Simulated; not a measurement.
Step 2 of the relaxation of C interstitial in rock-salt TiN, charge 0: positions (Å) and forces (eV/Å). Method: PBE, PAW (plane waves to 420 eV). 4×4×4 shifted k-points, no spin polarisation. The relaxation began from host sites. No random moves were made, so the site's symmetry is held. Other starts of this defect can end lower.

```
65
Lattice="8.4938 0.0000 0.0000 0.0000 8.4938 0.0000 0.0000 0.0000 8.4938" Properties=species:S:1:pos:R:3:forces:R:3 pbc="T T T"
Ti    -0.0240    -0.0240    -0.0240   -0.8860   -0.8860   -0.8860
Ti    -0.0240     2.1474     2.1474   -0.8860    0.8860    0.8860
Ti     2.1474    -0.0240     2.1474    0.8860   -0.8860    0.8860
Ti     2.1474     2.1474    -0.0240    0.8860    0.8860   -0.8860
N     -0.0391    -0.0391     2.1625   -1.2994   -1.2994    1.2994
N     -0.0391     2.1625    -0.0391   -1.2994    1.2994   -1.2994
N      2.1625    -0.0391    -0.0391    1.2994   -1.2994   -1.2994
N      2.1625     2.1625     2.1625    1.2994    1.2994    1.2994
Ti    -0.0011    -0.0011     4.2469   -0.0533   -0.0533   -0.2417
Ti    -0.0011     2.1246     6.3703   -0.0533    0.0533    0.2417
Ti     2.1246    -0.0011     6.3703    0.0533   -0.0533    0.2417
Ti     2.1246     2.1246     4.2469    0.0533    0.0533   -0.2417
N     -0.0059    -0.0059     6.3517   -0.0374   -0.0374    0.0454
N     -0.0059     2.1293     4.2656   -0.0374    0.0374   -0.0454
N      2.1293    -0.0059     4.2656    0.0374   -0.0374   -0.0454
N      2.1293     2.1293     6.3517    0.0374    0.0374    0.0454
Ti    -0.0011     4.2469    -0.0011   -0.0533   -0.2417   -0.0533
Ti    -0.0011     6.3703     2.1246   -0.0533    0.2417    0.0533
Ti     2.1246     4.2469     2.1246    0.0533   -0.2417    0.0533
Ti     2.1246     6.3703    -0.0011    0.0533    0.2417   -0.0533
N     -0.0059     4.2656     2.1293   -0.0374   -0.0454    0.0374
N     -0.0059     6.3517    -0.0059   -0.0374    0.0454   -0.0374
N      2.1293     4.2656    -0.0059    0.0374   -0.0454   -0.0374
N      2.1293     6.3517     2.1293    0.0374    0.0454    0.0374
Ti     0.0019     4.2516     4.2516    0.0326    0.0373    0.0373
Ti     0.0019     6.3656     6.3656    0.0326   -0.0373   -0.0373
Ti     2.1216     4.2516     6.3656   -0.0326    0.0373   -0.0373
Ti     2.1216     6.3656     4.2516   -0.0326   -0.0373    0.0373
N     -0.0023     4.2475     6.3697   -0.0184    0.0418   -0.0418
N     -0.0023     6.3697     4.2475   -0.0184   -0.0418    0.0418
N      2.1257     4.2475     4.2475    0.0184    0.0418    0.0418
N      2.1257     6.3697     6.3697    0.0184   -0.0418   -0.0418
Ti     4.2469    -0.0011    -0.0011   -0.2417   -0.0533   -0.0533
Ti     4.2469     2.1246     2.1246   -0.2417    0.0533    0.0533
Ti     6.3703    -0.0011     2.1246    0.2417   -0.0533    0.0533
Ti     6.3703     2.1246    -0.0011    0.2417    0.0533   -0.0533
N      4.2656    -0.0059     2.1293   -0.0454   -0.0374    0.0374
N      4.2656     2.1293    -0.0059   -0.0454    0.0374   -0.0374
N      6.3517    -0.0059    -0.0059    0.0454   -0.0374   -0.0374
N      6.3517     2.1293     2.1293    0.0454    0.0374    0.0374
Ti     4.2516     0.0019     4.2516    0.0373    0.0326    0.0373
Ti     4.2516     2.1216     6.3656    0.0373   -0.0326   -0.0373
Ti     6.3656     0.0019     6.3656   -0.0373    0.0326   -0.0373
Ti     6.3656     2.1216     4.2516   -0.0373   -0.0326    0.0373
N      4.2475    -0.0023     6.3697    0.0418   -0.0184   -0.0418
N      4.2475     2.1257     4.2475    0.0418    0.0184    0.0418
N      6.3697    -0.0023     4.2475   -0.0418   -0.0184    0.0418
N      6.3697     2.1257     6.3697   -0.0418    0.0184   -0.0418
Ti     4.2516     4.2516     0.0019    0.0373    0.0373    0.0326
Ti     4.2516     6.3656     2.1216    0.0373   -0.0373   -0.0326
Ti     6.3656     4.2516     2.1216   -0.0373    0.0373   -0.0326
Ti     6.3656     6.3656     0.0019   -0.0373   -0.0373    0.0326
N      4.2475     4.2475     2.1257    0.0418    0.0418    0.0184
N      4.2475     6.3697    -0.0023    0.0418   -0.0418   -0.0184
N      6.3697     4.2475    -0.0023   -0.0418    0.0418   -0.0184
N      6.3697     6.3697     2.1257   -0.0418   -0.0418    0.0184
Ti     4.2470     4.2470     4.2470    0.0089    0.0089    0.0089
Ti     4.2470     6.3703     6.3703    0.0089   -0.0089   -0.0089
Ti     6.3703     4.2470     6.3703   -0.0089    0.0089   -0.0089
Ti     6.3703     6.3703     4.2470   -0.0089   -0.0089    0.0089
N      4.2478     4.2478     6.3694    0.0320    0.0320   -0.0320
N      4.2478     6.3694     4.2478    0.0320   -0.0320    0.0320
N      6.3694     4.2478     4.2478   -0.0320    0.0320    0.0320
N      6.3694     6.3694     6.3694   -0.0320   -0.0320   -0.0320
C      1.0617     1.0617     1.0617    0.0000    0.0000    0.0000
```

The cell's energy here lies 0.88 eV above the relaxed end, reached after 5 steps.
